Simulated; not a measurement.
Band offset of CsPbBr3/CsSnBr3 (001) on CsSnBr3 by the potential line-up, from a (001) superlattice of 4 unit cells of CsPbBr3 and 4 of CsSnBr3 (both in the cubic perovskite type), in-plane lattice that of CsSnBr3 strained by +2 %; the cell holds Cs8Br24Pb4Sn4 (CsPbBr3 and CsSnBr3 held in this type, which need not be the stable form; untilted and non-polar, as the cell's symmetry holds it, where a distortion can lie lower). Offsets are the edge of CsSnBr3 less that of CsPbBr3.

Levels used, each named beside its values: PBE (plane waves to 420 eV, PAW); HSE06 (plane waves to 420 eV, PAW). Geometries and values that name no level are of the first. Values not marked SOC have no spin–orbit coupling. Its k-point mesh 5×5×1, Fermi–Dirac width 0.01 eV. HSE06 ran on meshes of its own (3×3×1, 4×4×4, 3×3×3); its edges and gaps are taken over the mesh and over extra points off it, mostly where PBE has its edges.

```tsv
quantity (eV)	CsPbBr3	CsSnBr3
valence edge over the bulk's mean potential (HSE06)	0.173	0.673
conduction edge over the same (HSE06)	2.579	1.893
```

In the superlattice the mean electrostatic potential energy in CsSnBr3 lies +0.433 eV against that in CsPbBr3 (PBE).

Q: Work out the offsets and the type of alignment.

A: Valence: 0.673 − (0.173) + (+0.433) = +0.933 eV. Conduction: 1.893 − (2.579) + (+0.433) = -0.253 eV. Without spin–orbit coupling, the junction is type I (straddling). This type isn't safe: spin–orbit coupling lowers the conduction edge of the lead compound (Pb 6p) much more than that of the tin compound (Sn 5p), which can reverse the sign of the small conduction offset and make the junction type II (staggered).
